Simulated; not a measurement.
C on the As site + 1 H in zinc-blende BAs. Calculation: PBE, PAW (plane waves to 420 eV).

Input file:

Input:
```yaml
crystal:
  lattice:
    - [9.618975, 0.0, 0.0]
    - [0.0, 0.0, -9.618975]
    - [0.0, 9.618975, 0.0]
  atoms:
    - { symbol: B, position: [0.0001006594, 0.0013993634, 0.006077844] }
    - { symbol: B, position: [0.0039669649, 0.2529834747, 0.2537776455] }
    - { symbol: B, position: [0.2528098739, -0.0028115506, 0.2451928876] }
    - { symbol: B, position: [0.2541673193, 0.2492573831, -0.0045815399] }
    - { symbol: C, position: [0.1210829042, 0.1296720386, 0.3736820645] }
    - { symbol: As, position: [0.1225087868, 0.3777669732, 0.1199953767] }
    - { symbol: As, position: [0.3736606776, 0.1231127615, 0.1307925024] }
    - { symbol: As, position: [0.3777042405, 0.3724390337, 0.3699962941] }
    - { symbol: B, position: [-0.002055568, 0.0022592824, 0.4945613585] }
    - { symbol: B, position: [0.0013648418, 0.2550701858, 0.7533673374] }
    - { symbol: B, position: [0.2519274142, -0.0050542732, 0.7468938875] }
    - { symbol: B, position: [0.2466421254, 0.2504793082, 0.5052348333] }
    - { symbol: As, position: [0.1250606014, 0.1249132684, 0.875929649] }
    - { symbol: As, position: [0.1213855938, 0.3700823577, 0.6262889531] }
    - { symbol: As, position: [0.3718334647, 0.1238802229, 0.619743795] }
    - { symbol: As, position: [0.3749165542, 0.3751709084, 0.8740838836] }
    - { symbol: B, position: [0.0009161282, 0.4998971988, -0.0001599471] }
    - { symbol: B, position: [0.0014788856, 0.7542870107, 0.2542828698] }
    - { symbol: B, position: [0.2491526768, 0.4997532486, 0.2438250753] }
    - { symbol: B, position: [0.2502319124, 0.750876593, 0.0002307455] }
    - { symbol: As, position: [0.1248308363, 0.6257011888, 0.3744040469] }
    - { symbol: As, position: [0.1244089345, 0.8707501083, 0.1295274275] }
    - { symbol: As, position: [0.3751052761, 0.6253421042, 0.1241355211] }
    - { symbol: As, position: [0.3700396006, 0.8781566432, 0.3729170743] }
    - { symbol: B, position: [0.0054692337, 0.4980813808, 0.5023054112] }
    - { symbol: B, position: [-0.0005575101, 0.7493699398, 0.7504094493] }
    - { symbol: B, position: [0.2492714786, 0.5000425836, 0.7494144359] }
    - { symbol: B, position: [0.2504014426, 0.7514029017, 0.5060645897] }
    - { symbol: As, position: [0.1252497755, 0.6258460687, 0.8746881955] }
    - { symbol: As, position: [0.1302592461, 0.8716462412, 0.624965799] }
    - { symbol: As, position: [0.3755829238, 0.6246699292, 0.6243467809] }
    - { symbol: As, position: [0.3741344583, 0.8746455041, 0.8749752533] }
    - { symbol: B, position: [0.4997638104, 0.0008206766, -0.0003822912] }
    - { symbol: B, position: [0.4942373065, 0.2514600706, 0.2481110599] }
    - { symbol: B, position: [0.751837241, -0.0050766946, 0.2531241408] }
    - { symbol: B, position: [0.7497518245, 0.2504592134, -0.000776514] }
    - { symbol: As, position: [0.6245002335, 0.1257612514, 0.3752148765] }
    - { symbol: As, position: [0.6257624435, 0.3750100103, 0.1255422378] }
    - { symbol: As, position: [0.8759366099, 0.1240899338, 0.1189005673] }
    - { symbol: As, position: [0.8787353619, 0.3745467754, 0.3700250431] }
    - { symbol: B, position: [0.5025026811, 0.0049486416, 0.5028558835] }
    - { symbol: B, position: [0.4991569823, 0.2501443683, 0.7496206308] }
    - { symbol: B, position: [0.7495235177, -0.0007346255, 0.7503297456] }
    - { symbol: B, position: [0.7500840942, 0.2561398956, 0.498903119] }
    - { symbol: As, position: [0.6240885901, 0.1251798557, 0.874888528] }
    - { symbol: As, position: [0.6248625071, 0.3756710984, 0.6256373106] }
    - { symbol: As, position: [0.8720209114, 0.1195211275, 0.6251245978] }
    - { symbol: As, position: [0.8751111372, 0.3741607373, 0.8753984077] }
    - { symbol: B, position: [0.4993388147, 0.4994101874, 0.0003006613] }
    - { symbol: B, position: [0.4997123914, 0.749444719, 0.2493040213] }
    - { symbol: B, position: [0.7493496774, 0.4995800957, 0.2505255501] }
    - { symbol: B, position: [0.749674296, 0.7501755415, 0.0008593859] }
    - { symbol: As, position: [0.6258547162, 0.6246720159, 0.3748067935] }
    - { symbol: As, position: [0.624625102, 0.8741814767, 0.1247452192] }
    - { symbol: As, position: [0.8748503212, 0.6246523124, 0.1241443414] }
    - { symbol: As, position: [0.872613524, 0.869324323, 0.3759999801] }
    - { symbol: B, position: [0.500890296, 0.4997125842, 0.499985605] }
    - { symbol: B, position: [0.499396129, 0.7498768545, 0.7507040008] }
    - { symbol: B, position: [0.7498076765, 0.4999306485, 0.7490869588] }
    - { symbol: B, position: [0.7499912761, 0.7495635181, 0.4991724436] }
    - { symbol: As, position: [0.6254140395, 0.6244130724, 0.8744003923] }
    - { symbol: As, position: [0.6251065308, 0.8758999154, 0.6252329068] }
    - { symbol: As, position: [0.8757589162, 0.6254747514, 0.6252722119] }
    - { symbol: As, position: [0.874954997, 0.8741129596, 0.8752942381] }
    - { symbol: H, position: [0.2220580962, 0.0335418306, 0.4725319934] }
  host:
    repeats: [2, 2, 2]
    atoms:
      - { symbol: B, position: [0.0, 0.0, 0.0] }
      - { symbol: B, position: [0.0, 0.5, 0.5] }
      - { symbol: B, position: [0.5, 0.0, 0.5] }
      - { symbol: B, position: [0.5, 0.5, 0.0] }
      - { symbol: As, position: [0.25, 0.25, 0.75] }
      - { symbol: As, position: [0.25, 0.75, 0.25] }
      - { symbol: As, position: [0.75, 0.25, 0.25] }
      - { symbol: As, position: [0.75, 0.75, 0.75] }
basis:
  ecutwfc: 420
  ecutrho_ratio: 4
  xc_grid: 2
kpoints:
  mp_grid: { grid: [2, 2, 2], shift: [0.5, 0.5, 0.5] }
hamiltonian:
  xc: pbe
  dispersion: none
  pseudopotentials: { kind: paw }
scf:
  n_extra_bands: 22
  occupations: { method: fermi_dirac, width: 0.01 }
relax:
  f_tol: 0.02
  max_steps: 90
checkpoint:
  write: qp0m0.run
  write_every: 1000
output:
  forces: true
```

Log, shortened and rounded:

```
Relaxation: its limit of steps is 90 (relax.max_steps)
WARN dft: RAYON_NUM_THREADS=4 ignored (pool sized by the plan → 4); use --threads N
Pseudopotentials: kind: paw
Pseudopotential: B, paw, valence charge 3
Pseudopotential: C, paw, valence charge 4
Pseudopotential: As, paw, valence charge 15
Pseudopotential: H, paw, valence charge 1
Functional definition: PBE
Crystal: 65 atoms, lattice volume = 889.993 Å³
Basis set: ecut = 420 eV, 17365 PW (Γ), exchange–correlation on 144×144×144 points (8 copies of the dense FFT grid, shifted against one another)
Bands: 305, of which v1, the nominal top of the filled ones, is band 283 counted from 1 (282 counted from 0)
Symmetry: 1 space group operations
Space group: P1 (ITA 1), of the structure as read, at distance tolerance 9.6e-5 Å
k-points: 4 of 8 (time reversal used)
Initial density: superposition of atomic densities (neutral atoms: chi_scale 0, normalization atom), corrected by the library's trained network
Initial wavefunctions: pseudopotential atomic-orbital guess
Eigensolver: davidson
Functional: x = pbe(κ = 0.804, μ = 0.219515), c = pbe(β = 0.066725)
SCF iter   1: F=—  HF=-155790.992137 eV  |F-HF|=—  |Δ(HF+E_count)|=         —  Δρ=3.33e-3  dr2=2.45e-1  ethr=1.77e-3  ⟨swp⟩=6.0  Hψ=4900  notcnv=0  defer=3
all-band conjugate gradients solve this SCF's bands
preconditioner: auto → Resta (q_TF=auto, 2.530 Å⁻¹)
SCF iter   2: F=—  HF=-155790.944755 eV  |F-HF|=—  |Δ(HF+E_count)|=   4.74e-2  Δρ=1.77e-3  dr2=4.18e-2  ethr=4.33e-5  ⟨swp⟩=3.0  Hψ=1616  notcnv=0  defer=60
SCF iter   3: F=—  HF=-155790.936104 eV  |F-HF|=—  |Δ(HF+E_count)|=   8.65e-3  Δρ=4.98e-4  dr2=4.55e-3  ethr=7.38e-6  ⟨swp⟩=3.0  Hψ=1616  notcnv=0  defer=60
SCF iter   4: F=—  HF=-155790.935799 eV  |F-HF|=—  |Δ(HF+E_count)|=   3.05e-4  Δρ=2.13e-4  dr2=4.40e-4  ethr=8.04e-7  ⟨swp⟩=2.0  Hψ=1558  notcnv=0  defer=60
SCF iter   5: F=—  HF=-155790.935786 eV  |F-HF|=—  |Δ(HF+E_count)|=   1.23e-5  Δρ=5.72e-5  dr2=3.52e-5  ethr=7.78e-8  ⟨swp⟩=2.0  Hψ=1657  notcnv=0  defer=60
SCF iter   6: F=-155790.935798 eV  HF=-155790.935797 eV  |F-HF|=5.62e-7  |Δ(HF+E_count)|=   1.10e-5  Δρ=1.53e-5  dr2=2.82e-6  ethr=1.77e-9  ⟨swp⟩=4.0  Hψ=3878  notcnv=0
SCF 1 converged in 6 iterations: F = -155790.935798 eV  dr2 = 2.82e-6
relax step   1: F+E_penalty+E_count = -155790.93579779 eV  Δ(F+E_penalty+E_count) = +0.000e0 eV  max|allowed force component| = 2.260e0 eV/Å  Δτ_max = 0.0000 Å  (6 SCF iters, dr2 threshold 1.00e-5 eV, accepted)
relax step   2: F+E_penalty+E_count = -155793.25723286 eV  Δ(F+E_penalty+E_count) = -2.321e0 eV  max|allowed force component| = 2.033e0 eV/Å  Δτ_max = 0.1949 Å  (5 SCF iters, dr2 threshold 1.00e-4 eV, accepted)
relax step   3: F+E_penalty+E_count = -155794.19128252 eV  Δ(F+E_penalty+E_count) = -9.340e-1 eV  max|allowed force component| = 1.241e0 eV/Å  Δτ_max = 0.1963 Å  (5 SCF iters, dr2 threshold 1.00e-4 eV, accepted)
relax step   4: F+E_penalty+E_count = -155794.56794239 eV  Δ(F+E_penalty+E_count) = -3.767e-1 eV  max|allowed force component| = 9.831e-1 eV/Å  Δτ_max = 0.2000 Å  (5 SCF iters, dr2 threshold 1.00e-4 eV, accepted)
relax step   5: F+E_penalty+E_count = -155794.79875357 eV  Δ(F+E_penalty+E_count) = -2.308e-1 eV  max|allowed force component| = 7.035e-1 eV/Å  Δτ_max = 0.1979 Å  (4 SCF iters, dr2 threshold 1.00e-4 eV, accepted)
relax step   6: F+E_penalty+E_count = -155794.93396386 eV  Δ(F+E_penalty+E_count) = -1.352e-1 eV  max|allowed force component| = 5.412e-1 eV/Å  Δτ_max = 0.2000 Å  (4 SCF iters, dr2 threshold 1.00e-4 eV, accepted)
relax step   7: F+E_penalty+E_count = -155795.07489884 eV  Δ(F+E_penalty+E_count) = -1.409e-1 eV  max|allowed force component| = 6.716e-1 eV/Å  Δτ_max = 0.2000 Å  (4 SCF iters, dr2 threshold 1.00e-4 eV, accepted)
relax step   8: F+E_penalty+E_count = -155795.28961741 eV  Δ(F+E_penalty+E_count) = -2.147e-1 eV  max|allowed force component| = 6.306e-1 eV/Å  Δτ_max = 0.1951 Å  (4 SCF iters, dr2 threshold 1.00e-4 eV, accepted)
relax step   9: F+E_penalty+E_count = -155795.54573592 eV  Δ(F+E_penalty+E_count) = -2.561e-1 eV  max|allowed force component| = 7.919e-1 eV/Å  Δτ_max = 0.1912 Å  (4 SCF iters, dr2 threshold 1.00e-4 eV, accepted)
relax step  10: F+E_penalty+E_count = -155795.77255088 eV  Δ(F+E_penalty+E_count) = -2.268e-1 eV  max|allowed force component| = 8.155e-1 eV/Å  Δτ_max = 0.1953 Å  (4 SCF iters, dr2 threshold 1.00e-4 eV, accepted)
relax step  11: F+E_penalty+E_count = -155795.87990829 eV  Δ(F+E_penalty+E_count) = -1.074e-1 eV  max|allowed force component| = 4.724e-1 eV/Å  Δτ_max = 0.2000 Å  (4 SCF iters, dr2 threshold 1.00e-4 eV, accepted)
relax step  12: F+E_penalty+E_count = -155795.89479617 eV  Δ(F+E_penalty+E_count) = -1.489e-2 eV  max|allowed force component| = 6.684e-1 eV/Å  Δτ_max = 0.1930 Å  (4 SCF iters, dr2 threshold 7.49e-5 eV, accepted)
relax step  13: F+E_penalty+E_count = -155795.89933544 eV  Δ(F+E_penalty+E_count) = -4.539e-3 eV  max|allowed force component| = 4.852e-1 eV/Å  Δτ_max = 0.0818 Å  (4 SCF iters, dr2 threshold 1.00e-4 eV, accepted)
relax step  14: F+E_penalty+E_count = -155795.93396032 eV  Δ(F+E_penalty+E_count) = -3.462e-2 eV  max|allowed force component| = 3.731e-2 eV/Å  Δτ_max = 0.0320 Å  (4 SCF iters, dr2 threshold 1.00e-4 eV, accepted)
relax step  15: F+E_penalty+E_count = -155795.93396475 eV  Δ(F+E_penalty+E_count) = -4.433e-6 eV  max|allowed force component| = 3.752e-2 eV/Å  Δτ_max = 0.0000 Å  (4 SCF iters, accepted)
relax step  16: F+E_penalty+E_count = -155795.93439516 eV  Δ(F+E_penalty+E_count) = -4.304e-4 eV  max|allowed force component| = 5.209e-3 eV/Å  Δτ_max = 0.0047 Å  (5 SCF iters, accepted)
SCF converged after 5 iterations
Stability not checked: this state was not tested for a lower state beside it, because too few of the mixer's solves of this state at the end of the SCF gave a …
Free energy (F): -155795.934395 eV
Harris-Foulkes:  -155795.934395 eV  (|F-HF|=8.76e-9)
Internal energy: -155795.934395 eV  (E = F + TS)
E sigma→0 (E₀):  -155795.934395 eV
Fermi energy:    10.695093 eV
--- Per-component energies (eV) ---
  E_band       = -6751.909118
  E_kinetic    = 4821.625864
  E_local      = -53924.403635  (includes V_loc(G=0)·N_el)
  E_nonlocal   = -20353.684796
  E_hartree    = 29706.770599
  E_xc         = -3527.756871
  E_vxc        = -3735.969711  (∫ρ·V_xc dr)
  E_paw        = -59550.346796  (= ΣΔE_a)
  E_vpaw       = 7026.984757  (= ΣTr[D̂ρ^β])
  E_aug_tail   = -0.001087  (compensation charges beyond the density's cutoff)
  E_ewald      = -52968.137674
  E_smearing   = -0.000000  (= −TS)
  E_closure    = -0.000000  (closes the sum)
  Σ components = -155795.934395   (vs F -155795.934395, Δ=0.00e0)
  [band-id]    e_kinetic+e_local+e_nonlocal+2·e_hartree+e_vxc+e_vpaw+e_augmentation_tail = -6751.907408   (vs E_band -6751.909118, Δ=1.71e-3)
--- Forces (eV/Å), atoms counted from 1 ---
  atom   1  B      0.00006204     0.00073173     0.00001255
  atom   2  B      0.00194916     0.00052330    -0.00294995
  atom   3  B      0.00157955    -0.00037324     0.00011875
  atom   4  B      0.00012457    -0.00003583     0.00010097
  atom   5  C     -0.00090356     0.00104798     0.00216716
  atom   6  As    -0.00209791    -0.00095719    -0.00050639
  atom   7  As     0.00003100     0.00018987    -0.00045985
  atom   8  As    -0.00240982    -0.00351131     0.00316276
  atom   9  B      0.00128436     0.00055624     0.00074107
  atom  10  B      0.00026420    -0.00014104    -0.00026965
  atom  11  B      0.00088093    -0.00017222    -0.00126385
  atom  12  B      0.00205787     0.00262012    -0.00253957
  atom  13  As    -0.00001610     0.00012325    -0.00022182
  atom  14  As    -0.00275034    -0.00188450     0.00189106
  atom  15  As    -0.00340346    -0.00419437     0.00425670
  atom  16  As    -0.00107299     0.00057071     0.00036212
  atom  17  B      0.00280550     0.00024952    -0.00062001
  atom  18  B      0.00001714     0.00020706    -0.00018686
  atom  19  B      0.00065562     0.00132462     0.00015770
  atom  20  B     -0.00032851    -0.00055966     0.00091764
  atom  21  As    -0.00017878    -0.00022111     0.00007251
  atom  22  As    -0.00318311     0.00030512    -0.00054159
  atom  23  As    -0.00023172    -0.00065066     0.00013300
  atom  24  As     0.00090336    -0.00094264     0.00006214
  atom  25  B      0.00058153     0.00059470     0.00032434
  atom  26  B      0.00240631    -0.00023452    -0.00065092
  atom  27  B      0.00122140     0.00035110    -0.00052190
  atom  28  B      0.00003107    -0.00026413     0.00065693
  atom  29  As    -0.00118447    -0.00012752     0.00041115
  atom  30  As    -0.00157541     0.00175233     0.00123053
  atom  31  As    -0.00077457    -0.00005584    -0.00027943
  atom  32  As    -0.00006646    -0.00038568     0.00017442
  atom  33  B      0.00039833    -0.00035316    -0.00033901
  atom  34  B     -0.00013732     0.00050657    -0.00056548
  atom  35  B      0.00047310     0.00018909     0.00006907
  atom  36  B     -0.00023554    -0.00025274     0.00053638
  atom  37  As     0.00003948     0.00008293    -0.00022101
  atom  38  As    -0.00039494    -0.00001157     0.00026616
  atom  39  As    -0.00054576    -0.00123842     0.00432573
  atom  40  As    -0.00048047    -0.00108916    -0.00060492
  atom  41  B     -0.00038493     0.00094217    -0.00093477
  atom  42  B      0.00064003     0.00092845    -0.00167354
  atom  43  B     -0.00013090     0.00051354    -0.00017395
  atom  44  B      0.00010808    -0.00021722     0.00022529
  atom  45  As     0.00025005    -0.00014026     0.00032726
  atom  46  As     0.00068719    -0.00047440     0.00047720
  atom  47  As    -0.00046654     0.00079492    -0.00158660
  atom  48  As    -0.00010705    -0.00033050     0.00029594
  atom  49  B      0.00030688     0.00014665    -0.00021704
  atom  50  B     -0.00040153     0.00184483    -0.00025727
  atom  51  B      0.00005460     0.00215869    -0.00057581
  atom  52  B      0.00027302     0.00029990    -0.00028666
  atom  53  As     0.00046162    -0.00076504     0.00015345
  atom  54  As     0.00048512    -0.00104317     0.00043280
  atom  55  As    -0.00087153    -0.00049107    -0.00009797
  atom  56  As    -0.00028991    -0.00318268     0.00058957
  atom  57  B      0.00029920     0.00108615    -0.00074702
  atom  58  B      0.00047752     0.00017747    -0.00001663
  atom  59  B     -0.00006785    -0.00014387    -0.00013261
  atom  60  B     -0.00034321    -0.00044895     0.00071293
  atom  61  As     0.00006119     0.00064746    -0.00057069
  atom  62  As    -0.00049078    -0.00032121    -0.00039830
  atom  63  As    -0.00007533    -0.00048736     0.00031749
  atom  64  As    -0.00084449     0.00018667    -0.00007830
  atom  65  H      0.00458877     0.00405219    -0.00520894
  max |Σ_I F_I| component: 1.55e-5 eV/Å
--- Band table ---
  band table: none
--- Relaxed structure (16 steps of the walk, 16 accepted, 0 SCFs on fresh bases) ---
  F+E_penalty+E_count = -155795.93439516 eV   max|allowed force component| = 5.209e-3 eV/Å
  atoms:
    - { symbol: B, position: [-0.001063, -0.004029, -0.001490] }
    - { symbol: B, position: [0.013582, 0.222214, 0.263468] }
    - { symbol: B, position: [0.225183, 0.010623, 0.263470] }
    - { symbol: B, position: [0.250855, 0.247879, 0.000669] }
    - { symbol: C, position: [0.104378, 0.101419, 0.354249] }
    - { symbol: As, position: [0.125841, 0.365266, 0.130864] }
    - { symbol: As, position: [0.368240, 0.122857, 0.130860] }
    - { symbol: As, position: [0.378750, 0.375784, 0.375606] }
    - { symbol: B, position: [0.013583, 0.010631, 0.475062] }
    - { symbol: B, position: [0.001128, 0.246845, 0.749617] }
    - { symbol: B, position: [0.249820, -0.001848, 0.749623] }
    - { symbol: B, position: [0.264280, 0.261298, 0.514148] }
    - { symbol: As, position: [0.125374, 0.122401, 0.875390] }
    - { symbol: As, position: [0.125728, 0.375772, 0.628618] }
    - { symbol: As, position: [0.378761, 0.122762, 0.628640] }
    - { symbol: As, position: [0.376226, 0.373249, 0.877184] }
    - { symbol: B, position: [0.001164, 0.494324, 0.003003] }
    - { symbol: B, position: [-0.001061, 0.745667, 0.248814] }
    - { symbol: B, position: [0.249820, 0.496778, 0.250999] }
    - { symbol: B, position: [0.250475, 0.749667, 0.002513] }
    - { symbol: As, position: [0.125375, 0.622549, 0.375250] }
    - { symbol: As, position: [0.122014, 0.873731, 0.126576] }
    - { symbol: As, position: [0.374725, 0.622831, 0.126262] }
    - { symbol: As, position: [0.368236, 0.878015, 0.375712] }
    - { symbol: B, position: [0.001127, 0.496777, 0.499694] }
    - { symbol: B, position: [0.001167, 0.750156, 0.747176] }
    - { symbol: B, position: [0.252775, 0.500231, 0.753078] }
    - { symbol: B, position: [0.250853, 0.747828, 0.500729] }
    - { symbol: As, position: [0.125549, 0.624134, 0.876982] }
    - { symbol: As, position: [0.125837, 0.878024, 0.618105] }
    - { symbol: As, position: [0.376222, 0.624339, 0.626095] }
    - { symbol: As, position: [0.374723, 0.873413, 0.875680] }
    - { symbol: B, position: [0.497299, -0.001797, 0.003009] }
    - { symbol: B, position: [0.499744, 0.246849, 0.251003] }
    - { symbol: B, position: [0.748634, -0.004027, 0.248815] }
    - { symbol: B, position: [0.752634, 0.247505, 0.002509] }
    - { symbol: As, position: [0.625514, 0.122402, 0.375251] }
    - { symbol: As, position: [0.625799, 0.371751, 0.126257] }
    - { symbol: As, position: [0.876703, 0.119053, 0.126583] }
    - { symbol: As, position: [0.880983, 0.365267, 0.375714] }
    - { symbol: B, position: [0.499748, -0.001848, 0.499698] }
    - { symbol: B, position: [0.503212, 0.249802, 0.753085] }
    - { symbol: B, position: [0.753130, -0.001800, 0.747176] }
    - { symbol: B, position: [0.750793, 0.247879, 0.500733] }
    - { symbol: As, position: [0.627107, 0.122572, 0.876985] }
    - { symbol: As, position: [0.627311, 0.373250, 0.626100] }
    - { symbol: As, position: [0.880984, 0.122850, 0.618113] }
    - { symbol: As, position: [0.876385, 0.371748, 0.875674] }
    - { symbol: B, position: [0.501167, 0.498197, 0.001769] }
    - { symbol: B, position: [0.497304, 0.750157, 0.251045] }
    - { symbol: B, position: [0.753129, 0.494325, 0.251040] }
    - { symbol: B, position: [0.750257, 0.747286, 0.000135] }
    - { symbol: As, position: [0.627106, 0.624134, 0.375421] }
    - { symbol: As, position: [0.623320, 0.872055, 0.124904] }
    - { symbol: As, position: [0.875027, 0.620349, 0.124901] }
    - { symbol: As, position: [0.876703, 0.873737, 0.371890] }
    - { symbol: B, position: [0.503208, 0.500233, 0.502652] }
    - { symbol: B, position: [0.501166, 0.748922, 0.751045] }
    - { symbol: B, position: [0.751897, 0.498196, 0.751045] }
    - { symbol: B, position: [0.752636, 0.749665, 0.500349] }
    - { symbol: As, position: [0.625653, 0.622678, 0.875526] }
    - { symbol: As, position: [0.625803, 0.873408, 0.624601] }
    - { symbol: As, position: [0.876385, 0.622830, 0.624599] }
    - { symbol: As, position: [0.875026, 0.872051, 0.873198] }
    - { symbol: H, position: [0.178890, 0.175891, 0.428784] }
```
